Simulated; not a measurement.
Strongest site found for CH3 on several surfaces, against CH4(g) − ½ H2(g).

These are PBE (plane waves to 420 eV, PAW) values and carry that method's errors.

Counted are starts at which the adsorbate stayed whole and on the surface. Thin slabs; no dispersion, zero-point or thermal terms; negative values mean that adsorbed CH3 is lower in energy than CH4(g) − ½ H2(g). A positive value doesn't mean that CH3 is unbound, since a free CH3 radical lies far higher than this reference.

| surface, area an adsorbate | bonded to | E_ads (eV) | shortest bond to the host (Å) |
|---|---|---|---|
| bcc Ta (110), 31 Å² | 3 Ta | -0.07 | 2.43 |
| fcc Pt (111), 27 Å² | Pt | 0.48 | 2.07 |
| hcp Co, ferromagnetic (0001), 22 Å² | 3 Co | … | 2.15 |
| fcc Ni, ferromagnetic (111), 21 Å² | 3 Ni | 0.59 | 2.11 |
| bcc Mo (110), 28 Å² | 3 Mo | 0.03 | 2.29 |
| hcp Ti (0001), 30 Å² | 3 Ti | … | 2.38 |
| bcc W (110), 29 Å² | 3 W | -0.01 | 2.28 |
| fcc Pd (111), 27 Å² | Pd | … | … |
| fcc Cu (100), 26 Å² | 2 Cu | 1.00 | 2.08 |

Complete the blanks.


- hcp Co, ferromagnetic (0001), 22 Å², E_ads (eV): 0.53
- hcp Ti (0001), 30 Å², E_ads (eV): -0.28
- fcc Pd (111), 27 Å², E_ads (eV): 0.72
- fcc Pd (111), 27 Å², shortest bond to the host (Å): 2.05
